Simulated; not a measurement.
# BaSnO3/LaScO3 cubic perovskite (001) superlattice Ba4La4Sc3Sn5O24 on BaSnO3, with like interfaces (LaScO3 held in this type, which need not be the stable form; untilted and non-polar, as the cell's symmetry holds it, where a distortion can lie lower)

A (001) superlattice of 4 unit cells of BaSnO3 and 4 of LaScO3 (both in the cubic perovskite type), in-plane lattice that of BaSnO3; the last plane of LaScO3 is replaced by that of BaSnO3, so both interfaces are alike; the cell holds Ba4O24Sn5La4Sc3 (LaScO3 held in this type, which need not be the stable form; untilted and non-polar, as the cell's symmetry holds it, where a distortion can lie lower).

All values below come from PBE (plane waves to 420 eV, PAW). Scalar-relativistic, without spin–orbit coupling. Its k-point mesh 9×9×1, Fermi–Dirac width 0.05 eV.

The period comes out as 33.26 Å. The in-plane lattice vector is 4.176 Å and the strain of bulk LaScO3 held on this lattice, in plane and along the normal is +2.59 %, then -1.14 %. The PBE gap of the superlattice by band count is none or nearly none, so that it is metallic. This comes from the cell's make: both interfaces are SnO2/LaO, and with Sn in place of one Sc the cell holds one electron more than filled valence bands take (an odd count), which dopes the conduction band. The band offsets is not given, since the middle of a layer isn't like its bulk (the averaged potential bends, or planes rumple or pair).

```yaml
crystal:
  lattice:
    - [4.17602, 0.00000, 0.00000]
    - [0.00000, 4.17602, 0.00000]
    - [0.00000, 0.00000, 33.26002]
  atoms:
    - { symbol: Ba, position: [0.00000, 0.00000, 0.06677] }
    - { symbol: O, position: [0.50000, 0.50000, 0.05918] }
    - { symbol: Sn, position: [0.50000, 0.50000, 0.12785] }
    - { symbol: O, position: [0.50000, 0.00000, 0.12445] }
    - { symbol: O, position: [0.00000, 0.50000, 0.12445] }
    - { symbol: Ba, position: [0.00000, 0.00000, 0.19252] }
    - { symbol: O, position: [0.50000, 0.50000, 0.19138] }
    - { symbol: Sn, position: [0.50000, 0.50000, 0.25498] }
    - { symbol: O, position: [0.50000, 0.00000, 0.25498] }
    - { symbol: O, position: [0.00000, 0.50000, 0.25498] }
    - { symbol: Ba, position: [0.00000, 0.00000, 0.31744] }
    - { symbol: O, position: [0.50000, 0.50000, 0.31858] }
    - { symbol: Sn, position: [0.50000, 0.50000, 0.38210] }
    - { symbol: O, position: [0.50000, 0.00000, 0.38551] }
    - { symbol: O, position: [0.00000, 0.50000, 0.38551] }
    - { symbol: Ba, position: [0.00000, 0.00000, 0.44318] }
    - { symbol: O, position: [0.50000, 0.50000, 0.45078] }
    - { symbol: Sn, position: [0.50000, 0.50000, 0.51206] }
    - { symbol: O, position: [0.50000, 0.00000, 0.52061] }
    - { symbol: O, position: [0.00000, 0.50000, 0.52061] }
    - { symbol: La, position: [0.00000, 0.00000, 0.57433] }
    - { symbol: O, position: [0.50000, 0.50000, 0.57330] }
    - { symbol: Sc, position: [0.50000, 0.50000, 0.63428] }
    - { symbol: O, position: [0.50000, 0.00000, 0.63462] }
    - { symbol: O, position: [0.00000, 0.50000, 0.63462] }
    - { symbol: La, position: [0.00000, 0.00000, 0.69453] }
    - { symbol: O, position: [0.50000, 0.50000, 0.69446] }
    - { symbol: Sc, position: [0.50000, 0.50000, 0.75498] }
    - { symbol: O, position: [0.50000, 0.00000, 0.75498] }
    - { symbol: O, position: [0.00000, 0.50000, 0.75498] }
    - { symbol: La, position: [0.00000, 0.00000, 0.81543] }
    - { symbol: O, position: [0.50000, 0.50000, 0.81550] }
    - { symbol: Sc, position: [0.50000, 0.50000, 0.87568] }
    - { symbol: O, position: [0.50000, 0.00000, 0.87534] }
    - { symbol: O, position: [0.00000, 0.50000, 0.87534] }
    - { symbol: La, position: [0.00000, 0.00000, 0.93563] }
    - { symbol: O, position: [0.50000, 0.50000, 0.93665] }
    - { symbol: Sn, position: [0.50000, 0.50000, 0.99789] }
    - { symbol: O, position: [0.50000, 0.00000, 0.98935] }
    - { symbol: O, position: [0.00000, 0.50000, 0.98935] }
```
